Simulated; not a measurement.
# By hand: reaction energy

Consider the reaction energy. Reaction: Ta (bcc) + Pb (fcc) + 1/2 N2 (gas) + O2 (gas) → TaPbNO2 (Pma2). A negative value means that the right-hand side lies lower.

TaPbNO2 (Pma2), 40 atoms in the cell, the relaxed perfect crystal repeated, atoms not moved again; this is a cell from a database of computed structures that this text hasn't matched to a measured one. Conventional cell: a = 5.7564 Å, b = 5.7655 Å, c = 4.0958 Å, α = 90.00°, β = 90.00°, γ = 90.00°.

The program with PAW potentials; structures come from PBE+D3(BJ) relaxations, nuclei static, no net charge. The program runs with its default PAW set. Other levels take these structures. The lattices are those relaxed with PBE+D3(BJ), so at other levels the solids can be strained, which adds to the spread. A dispersion term (D3(BJ), or D4 for r2SCAN) was computed beside these levels and is taken off wherever the name lacks it. The runs are scalar-relativistic, without spin-orbit coupling.

Total energies of the cells in eV, at zero smearing width. They compare only within one column; the weights balance every element.

```tsv
cell	atoms	weight	PBE	RPBE
TaPbNO2 (Pma2)	40	+1	-186883.96559	-187145.57594
Ta (bcc)	1	−8	-9932.24105	-9944.77933
Pb (fcc)	1	−8	-11906.40558	-11921.63707
N2 (gas)	2	−4	-768.02626	-771.50821
O2 (gas)	2	−8	-1129.93688	-1133.88935
```

PBE: (-186883.96559) − 8 × (-9932.24105) − 8 × (-11906.40558) − 4 × (-768.02626) − 8 × (-1129.93688) = -63.192 eV; dividing by 8 gives -7.90 eV.

RPBE: (-187145.57594) − 8 × (-9944.77933) − 8 × (-11921.63707) − 4 × (-771.50821) − 8 × (-1133.88935) = -57.097 eV; dividing by 8 gives -7.14 eV.

What follows from the PBE value: Per mole of the reaction as written, -7.899 eV × 96.485 = -762.1 kJ.
